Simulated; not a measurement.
Start from Ge₂Sb₂Te₅ (space group P-3m1, No. 164; a = 4.294 Å, c = 17.636 Å).

Structures relaxed with PBE, PAW, 420 eV (spin-orbit coupling left out), earlier PAW set.

Base:

Simulated powder pattern, Cu Kα1, λ = 1.54056 Å (kinematic, ideal powder, no thermal factors, no anomalous dispersion; the 8 strongest lines at most, above 2 %, up to 2θ = 90°):

```
2θ (°)  I/Imax (%)       hkl
------  ----------  --------
28.38          100     (103)
31.45           18     (104)
39.03           19     (016)
42.05           44     (110)
43.35           24     (017)
51.51           19     (023)
68.60           17     (213)
68.84           17  (1 1 10)
```

Perturbation: an isotropic linear strain of +1.42 %, atoms relaxed at fixed cell.

After the change:

Simulated powder pattern, Cu Kα1, λ = 1.54056 Å (kinematic, ideal powder, no thermal factors, no anomalous dispersion; the 8 strongest lines at most, above 2 %, up to 2θ = 90°):

```csv
2θ (°),d (Å),I/Imax (%),hkl
25.61,3.475,20,(102)
27.97,3.187,100,(103)
30.99,2.883,33,(104)
41.44,2.177,51,(110)
42.71,2.115,38,(017)
50.74,1.798,19,(023)
67.51,1.386,18,(213)
67.74,1.382,21,(1 1 10)
```

The indices refer to the base's conventional cell; one index is shown for lines that coincide.

Whether these cells are dynamically stable was not tested.
